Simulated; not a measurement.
# MoS2, response to strain

Start from MoS2 in the 3R-MoS2 type structure (space group R3m, No. 160; layered, stacked along the Cartesian z axis).

```
CELL_PARAMETERS angstrom
      1.57661     0.91026     5.99789
     -1.57661     0.91026     5.99789
      0.00000    -1.82051     5.99789
ATOMIC_POSITIONS crystal
  Mo 0.00002 0.00002 0.00002
  S  0.75353 0.75353 0.75353
  S  0.57975 0.57975 0.57975
```

Cartesian axes are those of the cell as printed.

Strains are applied to the cell and any free atomic positions relax; under biaxial strain the out-of-plane vector relaxes too.

Level of theory: PBE-D3(BJ) (plane waves to 420 eV, PAW, scalar-relativistic without spin-orbit coupling), earlier PAW set.

Candidates:
(a) isotropic strain −0.45 %
(b) strain tensor (xx, yy, zz, yz, xz, xy) = (−0.17, +1.67, −1.38, −0.79, −0.09, −2.24) %
(c) biaxial strain +2.28 %, plane normal [001], relaxed out of plane

Base values:

* **Smallest direct gap**: 1.77 eV

Question: Order them by smallest direct gap, highest first.

Answer: (a) isotropic strain −0.45 % (1.82 eV), (b) strain tensor (xx, yy, zz, yz, xz, xy) = (−0.17, +1.67, −1.38, −0.79, −0.09, −2.24) % (1.66 eV), (c) biaxial strain +2.28 %, plane normal [001], relaxed out of plane (1.52 eV)

No phonon test of stability was made.

The program is a code for electronic structure.
